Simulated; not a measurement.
A (5,2) carbon nanotube, off equilibrium:

```yaml
crystal:
  lattice:
    - [16.00000, 0.00000, 0.00000]
    - [0.00000, 16.00000, 0.00000]
    - [0.00000, 0.00000, 8.89129]
  atoms:
    - { symbol: C, position: [0.65120, 0.52457, 0.84615] }
    - { symbol: C, position: [0.62947, 0.58187, 0.96154] }
    - { symbol: C, position: [0.64531, 0.54851, 0.69231] }
    - { symbol: C, position: [0.65269, 0.51233, 0.42308] }
    - { symbol: C, position: [0.56567, 0.63840, 0.92308] }
    - { symbol: C, position: [0.59688, 0.61866, 0.65385] }
    - { symbol: C, position: [0.54262, 0.64714, 0.76923] }
    - { symbol: C, position: [0.62247, 0.59203, 0.38462] }
    - { symbol: C, position: [0.57659, 0.63267, 0.50000] }
    - { symbol: C, position: [0.64093, 0.56005, 0.11538] }
    - { symbol: C, position: [0.60612, 0.61048, 0.23077] }
    - { symbol: C, position: [0.45738, 0.64714, 0.73077] }
    - { symbol: C, position: [0.40312, 0.61866, 0.84615] }
    - { symbol: C, position: [0.49383, 0.65306, 0.46154] }
    - { symbol: C, position: [0.43433, 0.63840, 0.57692] }
    - { symbol: C, position: [0.53064, 0.65009, 0.19231] }
    - { symbol: C, position: [0.46936, 0.65009, 0.30769] }
    - { symbol: C, position: [0.50617, 0.65306, 0.03846] }
    - { symbol: C, position: [0.35469, 0.54851, 0.80769] }
    - { symbol: C, position: [0.34731, 0.48767, 0.92308] }
    - { symbol: C, position: [0.37053, 0.58187, 0.53846] }
    - { symbol: C, position: [0.34880, 0.52457, 0.65385] }
    - { symbol: C, position: [0.39388, 0.61048, 0.26923] }
    - { symbol: C, position: [0.35907, 0.56005, 0.38462] }
    - { symbol: C, position: [0.42341, 0.63267, 0.00000] }
    - { symbol: C, position: [0.37754, 0.59203, 0.11538] }
    - { symbol: C, position: [0.37754, 0.40797, 0.88462] }
    - { symbol: C, position: [0.35907, 0.43995, 0.61538] }
    - { symbol: C, position: [0.39388, 0.38952, 0.73077] }
    - { symbol: C, position: [0.34880, 0.47543, 0.34615] }
    - { symbol: C, position: [0.37053, 0.41813, 0.46154] }
    - { symbol: C, position: [0.34731, 0.51233, 0.07692] }
    - { symbol: C, position: [0.35469, 0.45149, 0.19231] }
    - { symbol: C, position: [0.50617, 0.34694, 0.96154] }
    - { symbol: C, position: [0.46936, 0.34991, 0.69231] }
    - { symbol: C, position: [0.53064, 0.34991, 0.80769] }
    - { symbol: C, position: [0.43433, 0.36160, 0.42308] }
    - { symbol: C, position: [0.49383, 0.34694, 0.53846] }
    - { symbol: C, position: [0.40312, 0.38134, 0.15385] }
    - { symbol: C, position: [0.45738, 0.35286, 0.26923] }
    - { symbol: C, position: [0.42341, 0.36734, 0.00000] }
    - { symbol: C, position: [0.60612, 0.38952, 0.76923] }
    - { symbol: C, position: [0.64093, 0.43995, 0.88462] }
    - { symbol: C, position: [0.57659, 0.36734, 0.50000] }
    - { symbol: C, position: [0.62247, 0.40797, 0.61538] }
    - { symbol: C, position: [0.54262, 0.35286, 0.23077] }
    - { symbol: C, position: [0.59688, 0.38134, 0.34615] }
    - { symbol: C, position: [0.56567, 0.36160, 0.07692] }
    - { symbol: C, position: [0.65269, 0.48767, 0.57692] }
    - { symbol: C, position: [0.64531, 0.45149, 0.30769] }
    - { symbol: C, position: [0.62947, 0.41813, 0.03846] }
    - { symbol: C, position: [0.65120, 0.47543, 0.15385] }
```

All values below come from PBE (plane waves to 420 eV, PAW). Mesh 1×1×12. No spin polarisation. One-dimensional cell, images about 11 Å apart. An idealised model, rolled from the flat sheet. Fermi–Dirac width 0.05 eV.

Question: What forces act on the atoms (eV/Å, in the order given)?

Answer: 
```json
[
 {"atom": "C1", "Fx": "0.502", "Fy": "0.125", "Fz": "-0.388"},
 {"atom": "C2", "Fx": "0.459", "Fy": "0.240", "Fz": "0.388"},
 {"atom": "C3", "Fx": "0.503", "Fy": "0.123", "Fz": "0.388"},
 {"atom": "C4", "Fx": "0.518", "Fy": "-0.001", "Fz": "0.388"},
 {"atom": "C5", "Fx": "0.183", "Fy": "0.484", "Fz": "-0.388"},
 {"atom": "C6", "Fx": "0.293", "Fy": "0.427", "Fz": "-0.388"},
 {"atom": "C7", "Fx": "0.184", "Fy": "0.484", "Fz": "0.388"},
 {"atom": "C8", "Fx": "0.387", "Fy": "0.344", "Fz": "-0.388"},
 {"atom": "C9", "Fx": "0.295", "Fy": "0.425", "Fz": "0.388"},
 {"atom": "C10", "Fx": "0.458", "Fy": "0.241", "Fz": "-0.388"},
 {"atom": "C11", "Fx": "0.388", "Fy": "0.343", "Fz": "0.388"},
 {"atom": "C12", "Fx": "-0.184", "Fy": "0.484", "Fz": "-0.388"},
 {"atom": "C13", "Fx": "-0.293", "Fy": "0.427", "Fz": "0.388"},
 {"atom": "C14", "Fx": "-0.063", "Fy": "0.514", "Fz": "-0.388"},
 {"atom": "C15", "Fx": "-0.183", "Fy": "0.484", "Fz": "0.388"},
 {"atom": "C16", "Fx": "0.061", "Fy": "0.514", "Fz": "-0.388"},
 {"atom": "C17", "Fx": "-0.061", "Fy": "0.514", "Fz": "0.388"},
 {"atom": "C18", "Fx": "0.063", "Fy": "0.514", "Fz": "0.388"},
 {"atom": "C19", "Fx": "-0.503", "Fy": "0.123", "Fz": "-0.388"},
 {"atom": "C20", "Fx": "-0.518", "Fy": "0.001", "Fz": "0.388"},
 {"atom": "C21", "Fx": "-0.459", "Fy": "0.240", "Fz": "-0.388"},
 {"atom": "C22", "Fx": "-0.502", "Fy": "0.125", "Fz": "0.388"},
 {"atom": "C23", "Fx": "-0.388", "Fy": "0.343", "Fz": "-0.388"},
 {"atom": "C24", "Fx": "-0.458", "Fy": "0.241", "Fz": "0.388"},
 {"atom": "C25", "Fx": "-0.295", "Fy": "0.425", "Fz": "-0.388"},
 {"atom": "C26", "Fx": "-0.387", "Fy": "0.344", "Fz": "0.388"},
 {"atom": "C27", "Fx": "-0.387", "Fy": "-0.344", "Fz": "-0.388"},
 {"atom": "C28", "Fx": "-0.458", "Fy": "-0.241", "Fz": "-0.388"},
 {"atom": "C29", "Fx": "-0.388", "Fy": "-0.343", "Fz": "0.388"},
 {"atom": "C30", "Fx": "-0.502", "Fy": "-0.125", "Fz": "-0.388"},
 {"atom": "C31", "Fx": "-0.459", "Fy": "-0.240", "Fz": "0.388"},
 {"atom": "C32", "Fx": "-0.518", "Fy": "-0.001", "Fz": "-0.388"},
 {"atom": "C33", "Fx": "-0.503", "Fy": "-0.123", "Fz": "0.388"},
 {"atom": "C34", "Fx": "0.063", "Fy": "-0.514", "Fz": "-0.388"},
 {"atom": "C35", "Fx": "-0.061", "Fy": "-0.514", "Fz": "-0.388"},
 {"atom": "C36", "Fx": "0.061", "Fy": "-0.514", "Fz": "0.388"},
 {"atom": "C37", "Fx": "-0.183", "Fy": "-0.484", "Fz": "-0.388"},
 {"atom": "C38", "Fx": "-0.063", "Fy": "-0.514", "Fz": "0.388"},
 {"atom": "C39", "Fx": "-0.293", "Fy": "-0.427", "Fz": "-0.388"},
 {"atom": "C40", "Fx": "-0.184", "Fy": "-0.484", "Fz": "0.388"},
 {"atom": "C41", "Fx": "-0.295", "Fy": "-0.425", "Fz": "0.388"},
 {"atom": "C42", "Fx": "0.388", "Fy": "-0.343", "Fz": "-0.388"},
 {"atom": "C43", "Fx": "0.458", "Fy": "-0.241", "Fz": "0.388"},
 {"atom": "C44", "Fx": "0.295", "Fy": "-0.425", "Fz": "-0.388"},
 {"atom": "C45", "Fx": "0.387", "Fy": "-0.344", "Fz": "0.388"},
 {"atom": "C46", "Fx": "0.184", "Fy": "-0.484", "Fz": "-0.388"},
 {"atom": "C47", "Fx": "0.293", "Fy": "-0.427", "Fz": "0.388"},
 {"atom": "C48", "Fx": "0.183", "Fy": "-0.484", "Fz": "0.388"},
 {"atom": "C49", "Fx": "0.518", "Fy": "0.001", "Fz": "-0.388"},
 {"atom": "C50", "Fx": "0.503", "Fy": "-0.123", "Fz": "-0.388"},
 {"atom": "C51", "Fx": "0.459", "Fy": "-0.240", "Fz": "-0.388"},
 {"atom": "C52", "Fx": "0.502", "Fy": "-0.125", "Fz": "0.388"}
]
```
